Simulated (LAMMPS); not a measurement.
Symmetric tilt boundaries about [001] in SiC (zinc blende) at 0 K, each the lowest of many starting structures.

All values are model results, not measurements: classical force field (static), pair style tersoff, file SiCGe.tersoff (SiCGe.tersoff-Si(D)-C); code LAMMPS.

```csv
rotation (°),energy,Σ,excess volume,plane
28.1,2.75 J/m²,17,0.34 Å,(410)
36.9,2.93 J/m²,5,0.53 Å,(310)
53.1,2.59 J/m²,5,0.27 Å,(210)
73.7,2.93 J/m²,25,0.72 Å,(430)
```

Caution (rows 28.1 and 73.7): the lowest energy was reached by only one start, so a lower structure may have been missed.

Caution: in zinc blende a boundary also has a polarity, which the axes of the two grains fix.
